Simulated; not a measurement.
Starting structure for SiH3 on the 1x1 (111) surface of fcc Cu, one in a 2x2 cell, started at the site 'hollow Cu-Cu-Cu over Cu at depth 4.1 Å'.

```yaml
crystal:
  lattice:
    - [5.13360, 0.00000, 0.00000]
    - [-2.56680, 4.44582, 0.00000]
    - [0.00000, 0.00000, 25.50000]
  atoms:
    - { symbol: Cu, position: [0.16667, 0.33333, 0.37817] }
    - { symbol: Cu, position: [0.16667, 0.83333, 0.37817] }
    - { symbol: Cu, position: [0.66667, 0.33333, 0.37817] }
    - { symbol: Cu, position: [0.66667, 0.83333, 0.37817] }
    - { symbol: Cu, position: [0.33333, 0.16667, 0.45940] }
    - { symbol: Cu, position: [0.33333, 0.66667, 0.45940] }
    - { symbol: Cu, position: [0.83333, 0.16667, 0.45940] }
    - { symbol: Cu, position: [0.83333, 0.66667, 0.45940] }
    - { symbol: Cu, position: [0.00000, 0.00000, 0.54060] }
    - { symbol: Cu, position: [0.00000, 0.50000, 0.54060] }
    - { symbol: Cu, position: [0.50000, 0.00000, 0.54060] }
    - { symbol: Cu, position: [0.50000, 0.50000, 0.54060] }
    - { symbol: Cu, position: [0.16667, 0.33333, 0.62183] }
    - { symbol: Cu, position: [0.16667, 0.83333, 0.62183] }
    - { symbol: Cu, position: [0.66667, 0.33333, 0.62183] }
    - { symbol: Cu, position: [0.66667, 0.83333, 0.62183] }
    - { symbol: Si, position: [0.33333, 0.16667, 0.69948] }
    - { symbol: H, position: [0.60605, 0.16667, 0.71908] }
    - { symbol: H, position: [0.33333, 0.43938, 0.71908] }
    - { symbol: H, position: [0.06062, 0.89395, 0.71908] }
```

Computed with PBE (plane waves to 420 eV, PAW).

Slab: 20 atoms, 6.2 Å thick at the start under the adsorbate (thin: gaps and levels are the slab's own); k 6x6x1, smearing 0.1 eV, dipole-corrected; 8 atoms held, the rest relaxed; start symmetry kept, larger cells not searched; spin-polarised, no spin-orbit, no U, no dispersion correction. Held atoms (counted from 1): 1, 2, 3, 4, 5, 6, 7, 8.

Task: Which atoms move most when this structure relaxes, how far, and what energy is gained?

Result: the energy falls by 0.23 eV. The run ends with a moment of 0.0 μB a cell. At the end it is bonded to 3 Cu. In PBE it is, or lies within 0.03 eV of, the lowest of the starts that converged. Moves over a fifth of the largest (Å, atoms counted from 1):

```
atom     Δx     Δy    Δz
----  -----  -----  ----
H18   -0.20   0.70  0.18
H19   -0.50  -0.52  0.18
H20    0.71  -0.18  0.18
```

Path of the relaxation:

| step | E − E_final (eV) | largest force component (eV/Å) |
|---|---|---|
| 1 | 0.229 | 0.363 |
| 2 | 0.114 | 0.309 |
| 3 | 0.082 | 0.288 |
| 4 | 0.048 | 0.280 |
| 5 | 0.009 | 0.054 |
| 6 | 0.001 | 0.013 |
| 7 | 0.000 | 0.043 |
| 8 | 0.000 | 0.017 |
